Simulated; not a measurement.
NaCl, response to strain

Base system: NaCl in the rock salt structure (space group Fm-3m, No. 225).

```xyz
2
Lattice="0.0000 2.8007 2.8007 2.8007 0.0000 2.8007 2.8007 2.8007 0.0000" Properties=species:S:1:pos:R:3 pbc="T T T"
Na     0.0000     0.0000     0.0000
Cl     2.8007     2.8007     2.8007
```

Cartesian axes are those of the cell as printed.

Strains are applied to the cell and any free atomic positions relax.

All numbers come from PBEsol (PAW; 420 eV plane waves; without spin-orbit coupling).

Notes on the quantities. pressure: mean of the normal stresses, compression positive.

| case | pressure | electron mass | shortest interatomic distance |
|---|---|---|---|
| base | 0.1 kbar | 0.39 mₑ (at Γ) | 2.801 Å |
| uniaxial strain ε_zz = −3.00 % | 9.3 kbar | 0.38 mₑ (at Γ) | 2.717 Å |
| uniaxial strain ε_zz = −2.50 % | 7.5 kbar | 0.39 mₑ (at Γ) | 2.731 Å |
| uniaxial strain ε_zz = −2.00 % | 5.9 kbar | 0.39 mₑ (at Γ) | 2.745 Å |
| uniaxial strain ε_zz = −1.50 % | ? | 0.39 mₑ (at Γ) | ? |
| uniaxial strain ε_zz = +0.50 % | -1.2 kbar | 0.39 mₑ (at Γ) | 2.801 Å |
| uniaxial strain ε_zz = +1.00 % | -2.4 kbar | 0.39 mₑ (at Γ) | 2.801 Å |
| uniaxial strain ε_zz = +1.50 % | ? | 0.39 mₑ (at Γ) | 2.801 Å |
| uniaxial strain ε_zz = +2.50 % | -5.6 kbar | 0.39 mₑ (at Γ) | 2.801 Å |
| uniaxial strain ε_zz = +3.00 % | -6.5 kbar | 0.39 mₑ (at Γ) | 2.801 Å |

### Question
Complete the table.

### Answer

- uniaxial strain ε_zz = −1.50 %, pressure: 4.3 kbar
- uniaxial strain ε_zz = −1.50 %, shortest interatomic distance: 2.759 Å
- uniaxial strain ε_zz = +1.50 %, pressure: -3.5 kbar

The levels and masses belong to the bands next to the band gap. Effective masses come from finite differences of ±0.01 Å⁻¹. Stability against distortions was not tested.
